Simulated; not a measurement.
Ge under a change: B on a Ge site, symmetric start

Start from a 16-atom supercell of Ge in the diamond structure (space group Fd-3m, No. 227; a = 5.7617 Å) at its relaxed geometry.

Modification: a neutral B on a Ge site, symmetric start, atoms relaxed at fixed cell.

All numbers come from PBE (PAW, no SOC). Settings: 5×5×5 k-points, 0.05 eV Fermi–Dirac smearing.

```json
{
 "pressure": "-3.6 GPa (base 0.0 GPa)",
 "energy_gained_by_relaxation": "1.12 eV",
 "largest_displacement_of_a_host_atom_from_its_site_in_the_perfect_cell": "0.25 Å",
 "mean_distance_from_the_defect_site_to_its_nearest_host_atoms": "2.24 Å (base 2.49 Å)"
}
```

Cost of the whole job for the changed cell (relaxation, final SCF and bands): roughly 4 core-minutes.

The cell is small, so the values are those of an ordered compound at a high defect concentration; dilute-limit values will differ. The defect started on the symmetric site and kept its symmetry, so it may sit on a saddle. The final runs are not spin-polarised. The defect cell is not spin-polarised.
